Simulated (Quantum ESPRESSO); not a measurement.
Worked example: self-consistent single point of YFe2 (Fd-3m, 6 atoms in the cell) in Quantum ESPRESSO

Computed with LDA (PZ), PSlibrary PAW (LDA) pseudopotentials (plane waves; Quantum ESPRESSO 7.5).

This input was run:

```fortran
&control
 calculation = 'scf'
 prefix = 'scf'
 outdir = './work'
 pseudo_dir = './'
 tprnfor = .true.
 tstress = .true.
/
&system
 ibrav = 2
 celldm(1) = 13.88793744
 nat = 6
 ntyp = 2
 ecutwfc = 55
 ecutrho = 385
 occupations = 'smearing'
 smearing = 'gaussian'
 degauss = 0.019992
 nspin = 2
 starting_magnetization(1) = 0.091
 starting_magnetization(2) = 0.500
/
&electrons
 conv_thr = 1.0d-10
 mixing_beta = 0.3
/
ATOMIC_SPECIES
Y     88.9058  Y.pz-spn-kjpaw_psl.1.0.0.UPF
Fe    55.8450  Fe.pz-n-kjpaw_psl.1.0.0.UPF
ATOMIC_POSITIONS angstrom
Y    -1.83729500    1.83729500    1.83729500
Y     0.00000000    0.00000000    0.00000000
Fe   -4.59323750    4.59323750    4.59323750
Fe   -2.75594250    4.59323750    2.75594250
Fe   -2.75594250    2.75594250    4.59323750
Fe   -4.59323750    2.75594250    2.75594250
K_POINTS automatic
5 5 5  0 0 0
```

The program printed (abridged):

```
     file Y.pz-spn-kjpaw_psl.1.0.0.UPF: wavefunction(s)  4S 4P renormalized
     file Fe.pz-n-kjpaw_psl.1.0.0.UPF: wavefunction(s)  4S 4P 3D renormalized
     G-vector sticks info
     --------------------
     sticks:   dense  smooth     PW     G-vecs:    dense   smooth      PW
     Sum        2563    1459    421                85515    36685    5769

     bravais-lattice index     =            2
     lattice parameter (alat)  =      13.8879  a.u.
     unit-cell volume          =     669.6583 (a.u.)^3
     number of atoms/cell      =            6
     number of atomic types    =            2
     number of electrons       =        54.00
     number of Kohn-Sham states=           32
     kinetic-energy cutoff     =      55.0000  Ry
     charge density cutoff     =     385.0000  Ry
     scf convergence threshold =      1.0E-10
     mixing beta               =       0.3000
     number of iterations used =            8  plain     mixing
     Exchange-correlation= SLA  PZ   NOGX NOGC
                           (   1   1   0   0   0   0   0)

     crystal axes: (cart. coord. in units of alat)
               a(1) = (  -0.500000   0.000000   0.500000 )
               a(2) = (   0.000000   0.500000   0.500000 )
               a(3) = (  -0.500000   0.500000   0.000000 )

     reciprocal axes: (cart. coord. in units 2 pi/alat)
               b(1) = ( -1.000000 -1.000000  1.000000 )
               b(2) = (  1.000000  1.000000  1.000000 )
               b(3) = ( -1.000000  1.000000 -1.000000 )

     ./Y.pz-spn-kjpaw_psl.1.0.0.UPF
     Pseudo is Projector augmented-wave + core cor, Zval = 11.0
     Shape of augmentation charge: PSQ
     Using radial grid of 1223 points,  6 beta functions with:
     Q(r) pseudized with 0 coefficients

     ./Fe.pz-n-kjpaw_psl.1.0.0.UPF
     Pseudo is Projector augmented-wave + core cor, Zval =  8.0
     Shape of augmentation charge: PSQ
     Using radial grid of 1191 points,  6 beta functions with:
     Q(r) pseudized with 0 coefficients

     atomic species   valence    mass     pseudopotential
     Y                11.00    88.90580     Y ( 1.00)
     Fe                8.00    55.84500     Fe( 1.00)

     Starting magnetic structure
     atomic species   magnetization
     Y               0.091
     Fe              0.500

     48 Sym. Ops., with inversion, found (24 have fractional translation)

   Cartesian axes

     site n.     atom                  positions (alat units)
         1        Y      tau(   1) = (  -0.2500000   0.2500000   0.2500000  )
         2        Y      tau(   2) = (   0.0000000   0.0000000   0.0000000  )
         3        Fe     tau(   3) = (  -0.6250000   0.6250000   0.6250000  )
         4        Fe     tau(   4) = (  -0.3750000   0.6250000   0.3750000  )
         5        Fe     tau(   5) = (  -0.3750000   0.3750000   0.6250000  )
         6        Fe     tau(   6) = (  -0.6250000   0.3750000   0.3750000  )

     number of k points=    10  Gaussian smearing, width (Ry)=  0.0200
                       cart. coord. in units 2pi/alat
        k(    1) = (   0.0000000   0.0000000   0.0000000), wk =   0.0080000
        k(    2) = (  -0.2000000   0.2000000  -0.2000000), wk =   0.0640000
        k(    3) = (  -0.4000000   0.4000000  -0.4000000), wk =   0.0640000
   [... 7 lines left out ...]

     Dense  grid:    85515 G-vectors     FFT dimensions: (  64,  64,  64)

     Smooth grid:    36685 G-vectors     FFT dimensions: (  48,  48,  48)

     Initial potential from superposition of free atoms

     starting charge      53.9915, renormalised to      54.0000

     Self-consistent Calculation

     iteration #  1     ecut=    55.00 Ry     beta= 0.30
     Davidson diagonalization with overlap
     ethr =  1.00E-02,  avg # of iterations =  1.9

     Threshold (ethr) on eigenvalues was too large:
     Diagonalizing with lowered threshold

     Davidson diagonalization with overlap
     ethr =  5.17E-04,  avg # of iterations =  3.8

     total energy              =   -1098.71133872 Ry
     estimated scf accuracy    <       0.41067105 Ry

     total magnetization       =     9.07 Bohr mag/cell
     absolute magnetization    =     9.56 Bohr mag/cell

     iteration #  2     ecut=    55.00 Ry     beta= 0.30
     Davidson diagonalization with overlap
     ethr =  7.61E-04,  avg # of iterations =  2.8

     total energy              =   -1098.77676064 Ry
     estimated scf accuracy    <       0.27386808 Ry

     total magnetization       =     8.13 Bohr mag/cell
     absolute magnetization    =     8.85 Bohr mag/cell

     iteration #  3     ecut=    55.00 Ry     beta= 0.30
     Davidson diagonalization with overlap
     ethr =  5.07E-04,  avg # of iterations =  1.2

     total energy              =   -1098.84560155 Ry
     estimated scf accuracy    <       0.05490631 Ry

     total magnetization       =     8.21 Bohr mag/cell
     absolute magnetization    =     9.22 Bohr mag/cell

   [... 45 blocks of this kind left out ...]

     iteration # 49     ecut=    55.00 Ry     beta= 0.30
     Davidson diagonalization with overlap
     ethr =  5.11E-13,  avg # of iterations =  8.1

     total energy              =   -1098.88264357 Ry
     estimated scf accuracy    <          1.2E-10 Ry

     total magnetization       =     6.29 Bohr mag/cell
     absolute magnetization    =     8.22 Bohr mag/cell

     iteration # 50     ecut=    55.00 Ry     beta= 0.30
     Davidson diagonalization with overlap
     ethr =  2.18E-13,  avg # of iterations =  5.5

     Magnetic moment per site  (integrated on atomic sphere of radius R)
     atom   1 (R=0.171)  charge=  8.9929  magn= -0.2358
     atom   2 (R=0.171)  charge=  8.9929  magn= -0.2358
     atom   3 (R=0.146)  charge=  6.6554  magn=  1.8022
     atom   4 (R=0.146)  charge=  6.6554  magn=  1.8022
     atom   5 (R=0.146)  charge=  6.6554  magn=  1.8022
     atom   6 (R=0.146)  charge=  6.6554  magn=  1.8022

     End of self-consistent calculation

 ------ SPIN UP ------------

          k = 0.0000 0.0000 0.0000 (  4645 PWs)   bands (ev):

   -29.7040 -29.5184  -9.9771  -9.9771  -9.9771  -9.5281  -9.5281  -9.5281
     5.2741   8.1794   8.6014   8.6014   8.6014   9.4995   9.4995   9.4995
     9.5154   9.5154  10.9831  10.9831  10.9831  11.0232  11.0232  11.0232
    11.0496  11.0496  11.4638  11.4638  12.1771  12.1771  12.1771  12.2278

          k =-0.2000 0.2000-0.2000 (  4624 PWs)   bands (ev):

   -29.6910 -29.5315  -9.9963  -9.9963  -9.9787  -9.5335  -9.5075  -9.5075
     5.6841   8.2890   8.6678   8.6678   8.6983   9.3020   9.5111   9.5111
     9.5984   9.5984  10.6783  10.6917  10.6917  10.7744  10.7744  11.0085
    11.0372  11.0372  11.3841  11.4112  11.4112  12.1771  12.3117  12.3117

   [... 8 blocks of this kind left out ...]

 ------ SPIN DOWN ----------

          k = 0.0000 0.0000 0.0000 (  4645 PWs)   bands (ev):

   -29.8304 -29.6423 -10.1305 -10.1305 -10.1305  -9.6744  -9.6744  -9.6744
     5.3990   9.3130   9.4937   9.4937   9.4937  10.7153  10.7153  10.7153
    10.7999  10.7999  11.3521  11.3521  12.2054  12.2054  12.2054  12.5190
    12.5190  12.5190  12.7118  12.7118  12.7198  12.7198  12.7198  13.1757

          k =-0.2000 0.2000-0.2000 (  4624 PWs)   bands (ev):

   -29.8173 -29.6555 -10.1500 -10.1500 -10.1319  -9.6798  -9.6535  -9.6535
     5.8213   9.2545   9.4537   9.4537   9.6399  10.3722  10.7324  10.7324
    10.8640  10.8640  11.4593  11.4593  11.6149  11.8706  11.8706  12.2117
    12.6222  12.6222  12.6977  12.7735  12.7735  12.7972  12.9581  12.9581

   [... 8 blocks of this kind left out ...]

     the Fermi energy is    11.8762 ev

!    total energy              =   -1098.88264357 Ry
     estimated scf accuracy    <          2.3E-11 Ry
     smearing contrib. (-TS)   =      -0.01713864 Ry
     internal energy E=F+TS    =   -1098.86550492 Ry

     The total energy is F=E-TS. E is the sum of the following terms:
     one-electron contribution =     -10.82742603 Ry
     hartree contribution      =      58.04767522 Ry
     xc contribution           =    -156.56141692 Ry
     ewald contribution        =    -295.13381950 Ry
     one-center paw contrib.   =    -694.39051769 Ry

     total magnetization       =     6.29 Bohr mag/cell
     absolute magnetization    =     8.22 Bohr mag/cell

     convergence has been achieved in  50 iterations

     Forces acting on atoms (cartesian axes, Ry/au):

     atom    1 type  1   force =     0.00000000    0.00000000   -0.00000000
   [... zero for the other atoms too ...]

     Total force =     0.000000     Total SCF correction =     0.000000

          total   stress  (Ry/bohr**3)                   (kbar)     P=     -147.41
  -0.00100210  -0.00000000  -0.00000000         -147.41       -0.00       -0.00
  -0.00000000  -0.00100210   0.00000000           -0.00     -147.41        0.00
  -0.00000000   0.00000000  -0.00100210           -0.00        0.00     -147.41

   JOB DONE.
```

The run converged in 50 iterations.

The starting cell comes from a database of computed structures (which also holds hypothetical and non-ambient phases and stackings), without a prior relaxation at this level. The magnetic order is the one reached from the typed start; others were not searched systematically. With a pressure of about -15 GPa the cell is away from its equilibrium volume at this level.

Cost on one core of a shared machine: roughly 6 min.
